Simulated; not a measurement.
Run on Ti2N (I4_1/amd, 6 atoms in the cell): zone-centre phonon calculation.

Method: LDA (PW92), default PAW files made with PBE (plane waves).

```
CELL_PARAMETERS angstrom
     -2.07492     2.07492     4.44058
      2.07492    -2.07492     4.44058
      2.07492     2.07492    -4.44058
ATOMIC_POSITIONS crystal
  Ti 0.98183 0.48183 0.50000
  Ti 0.23183 0.23183 0.00000
  Ti 0.76817 0.76817 0.00000
  Ti 0.51817 0.01817 0.50000
  N  0.75000 0.25000 0.50000
  N  0.00000 0.00000 0.00000
```

Reference input (self-consistent single point, DFT, LDA (PW92), plane waves, default PAW files made with PBE): basis.ecutwfc = 30.9 Ry; kpoints.mp_grid.grid = 9 9 9; hamiltonian.xc = lda; hamiltonian.pseudopotentials = {kind: paw} (the program's default PAW files); scf.occupations.method = fermi_dirac; scf.occupations.width = 0.0073 Ry. This run's input differs from it in these lines:

Input:
```diff
@@ -14,3 +14,3 @@
 basis:
-  ecutwfc: 30.9 Ry
+  ecutwfc: 21.7 Ry
 kpoints:
@@ -22,6 +22,4 @@
   occupations: { method: fermi_dirac, width: 0.0073 Ry }
-output:
-  forces: true
-  eigenvalues: true
-  stress: true
+phonons:
+  method: dfpt
```

Log, with long lists cut:

```
SCF iter   1: F=—  HF=-10556.301195 eV  |F-HF|=—  |Δ(HF+E_count)|=         —  Δρ=1.61e-2  dr2=9.71e-2  ethr=1.77e-3  ⟨swp⟩=4.2  Hψ=16887  notcnv=0
all-band conjugate gradients solve this SCF's bands
preconditioner: auto → Kerker (q_TF=auto, 2.605 Å⁻¹)
SCF iter   2: F=—  HF=-10556.248726 eV  |F-HF|=—  |Δ(HF+E_count)|=   5.25e-2  Δρ=6.39e-3  dr2=1.88e-2  ethr=1.67e-4  ⟨swp⟩=3.0  Hψ=9750  notcnv=0
   [... lines left out ...]
SCF iter   9: F=—  HF=-10556.240957 eV  |F-HF|=—  |Δ(HF+E_count)|=  4.31e-10  Δρ=5.68e-7  dr2=1.33e-10  ethr=5.37e-12  ⟨swp⟩=2.0  Hψ=7406  notcnv=0
SCF iter  10: F=-10556.240957 eV  HF=-10556.240957 eV  |F-HF|=1.82e-12  |Δ(HF+E_count)|=  2.91e-11  Δρ=1.05e-7  dr2=5.06e-12  ethr=1.00e-12  ⟨swp⟩=4.0  Hψ=20095  notcnv=0
the search or the solves at the SCF's close seem to have found levels that the self-consistency loop had missed (the run counts 2) …
SCF 1 converged in 10 iterations: F = -10556.240957 eV  dr2 = 5.06e-12
DFPT response loops at Γ: preconditioner auto → Kerker (q_TF=auto, 2.605 Å⁻¹) (partly filled bands, converged f_vac=0.000) …
Free energy (F): -10556.240957 eV
Internal energy: -10556.148922 eV  (E = F + TS)
E sigma→0 (E₀):  -10556.194940 eV
Entropy (-TS):   -0.092035 eV (-15.339 meV/atom)
Fermi energy:    13.755421 eV
--- Phonons (Γ-DFPT): 5 representative perturbations + reference, on 125 of 729 k-points (Σ response iterations 15) ---
  k mesh reduced under 4 symmetry operations, with k and −k counted as one. Each operation leaves every solved displacement unchanged or reverses it
  ASR residual: 1.285e-3 → 0.000e0 eV/Å²; symmetrization residual: 2.741e-6 eV/Å²
  ASR residual per site (eV/Å²): 1.29e-3 1.29e-3 1.29e-3 1.29e-3 4.80e-5 4.80e-5
  Γ frequencies (cm⁻¹): 0.00 0.00 0.00 210.00 210.00 236.95 236.95 270.28 282.03 291.18 291.18 293.96 546.70 547.38 547.38 565.44 565.44 571.63
  non-analytic LO–TO correction: not included (Born effective charges unavailable; polar crystals: no LO–TO splitting at Γ)
```

The run converged in 10 iterations. 

Summary of the result:
* **Free energy E − TS (on the zero of these files)**: -10556.2410 eV
* **Fermi level (on the code's own zero)**: 13.76 eV
* **Zone-centre frequencies (cm⁻¹; negative means imaginary)**: 0, 0, 0, 210, 210, 237, 237, 270, 282, 291, 291, 294, 547, 547, 547, 565, 565, 572

The starting cell comes from a database of computed structures (which also holds hypothetical and non-ambient phases and stackings), without a prior relaxation at this level. Its lattice was rescaled by up to half a per cent. Spin polarisation is off, so a magnetic state, if there is one, cannot be reached. The cutoff lies below the one recommended for these files.

Cost on one core of a shared machine: roughly 2 min.
